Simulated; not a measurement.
Al₄C₃ (R-3m, No. 166) was calculated with PBE-D4 (plane waves, PAW).

Settings: plane-wave cutoff 520 eV, scalar-relativistic PAW data made under PBE.

Computed at the level's own relaxed cell.

**Question.** What does this level give for the equilibrium volume per atom, lattice constant a and c axis length?

**Answer.** 
- equilibrium volume per atom: 11.38 Å³/atom
- lattice constant a: 3.329 Å
- c axis length: 24.909 Å

Note: the bulk modulus comes from volumes at which shape and atoms were relaxed.

Cost on a shared machine: very roughly 8 core-minutes.
